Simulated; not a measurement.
Take HfN in the rock salt structure (space group Fm-3m, No. 225; a = 4.548 Å; relaxed with 0.1 eV smearing) as the base. Axes: x, y, z lie along the cube axes.

Calculations: PBE, no SOC.

Strains are applied to the cell and any free atomic positions relax.

One change was made to it. Results:

| quantity | base | after |
|---|---|---|
| energy relative to the base (free energy F) | 0 meV/atom | +0.1 meV/atom |
| pressure (mean of the normal stresses, compression positive) | 0.0 GPa | 0.0 GPa |
| shortest interatomic distance | 2.274 Å | 2.274 Å |

Which of these changes matches the shifts?
A) tensor shear ε_xy = +0.29 %
B) tensor shear ε_xy = +2.00 %
C) tensor shear ε_xy = +1.71 %

A, tensor shear ε_xy = +0.29 %. For comparison, the energy relative to the base in the other runs: tensor shear ε_xy = +1.71 % gives +5.1 meV/atom; tensor shear ε_xy = +2.00 % gives +6.9 meV/atom.

Whether these cells are dynamically stable was not tested. The final runs are not spin-polarised. An odd electron count without spin: HfN.
